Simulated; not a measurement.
A structure of (CdS)4/(MgSe)4 wurtzite (10-10) superlattice on CdS (MgSe held in this type, which need not be the stable form) off equilibrium:

```xyz
32
Lattice="4.1965 0.0000 0.0000 0.0000 6.8289 0.0000 0.0000 0.0000 29.2196" Properties=species:S:1:pos:R:3 pbc="T T T"
Cd     0.0000     0.0000     0.0000
S      0.0000     2.5677     0.0000
Cd     2.0982     3.4144     1.2113
S      2.0982     5.9821     1.2113
Cd     2.0982     0.0000     3.6340
S      2.0982     2.5677     3.6340
Cd     0.0000     3.4144     4.8454
S      0.0000     5.9821     4.8454
Cd     0.0000     0.0000     7.2681
S      0.0000     2.5677     7.2681
Cd     2.0982     3.4144     8.4794
S      2.0982     5.9821     8.4794
Cd     2.0982     0.0000    10.9021
S      2.0982     2.5677    10.9021
Cd     0.0000     3.4144    12.1135
S      0.0000     5.9821    12.1135
Mg     0.0000     0.0000    14.5484
Se     0.0000     2.5677    14.5484
Mg     2.0982     3.4144    15.7720
Se     2.0982     5.9821    15.7720
Mg     2.0982     0.0000    18.2193
Se     2.0982     2.5677    18.2193
Mg     0.0000     3.4144    19.4429
Se     0.0000     5.9821    19.4429
Mg     0.0000     0.0000    21.8901
Se     0.0000     2.5677    21.8901
Mg     2.0982     3.4144    23.1138
Se     2.0982     5.9821    23.1138
Mg     2.0982     0.0000    25.5610
Se     2.0982     2.5677    25.5610
Mg     0.0000     3.4144    26.7846
Se     0.0000     5.9821    26.7846
```

Calculation: PBE (plane waves to 420 eV, PAW). Spin–orbit coupling is left out. Its k-point mesh 6×4×1, Fermi–Dirac width 0.01 eV.

Q: What forces act on the atoms (eV/Å, in the order given), and what is the pressure?

A: 
```
atom     Fx      Fy      Fz
----  -----  ------  ------
Cd1   0.000   0.171   0.500
S2    0.000   0.194  -0.437
Cd3   0.000  -0.030   0.008
S4    0.000   0.025   0.042
Cd5   0.000  -0.016   0.003
S6    0.000   0.019  -0.004
Cd7   0.000  -0.017  -0.001
S8    0.000   0.016   0.000
Cd9   0.000  -0.017   0.001
S10   0.000   0.016   0.000
Cd11  0.000  -0.016  -0.003
S12   0.000   0.019   0.004
Cd13  0.000  -0.030  -0.008
S14   0.000   0.025  -0.042
Cd15  0.000   0.171  -0.500
S16   0.000   0.194   0.437
Mg17  0.000  -0.235  -0.523
Se18  0.000  -0.138   0.474
Mg19  0.000  -0.055   0.023
Se20  0.000   0.068   0.039
Mg21  0.000  -0.071  -0.051
Se22  0.000   0.067  -0.055
Mg23  0.000  -0.068   0.047
Se24  0.000   0.069   0.057
Mg25  0.000  -0.068  -0.047
Se26  0.000   0.069  -0.057
Mg27  0.000  -0.071   0.051
Se28  0.000   0.067   0.055
Mg29  0.000  -0.055  -0.023
Se30  0.000   0.068  -0.039
Mg31  0.000  -0.235   0.523
Se32  0.000  -0.138  -0.474
```

Pressure: 0.60 GPa.
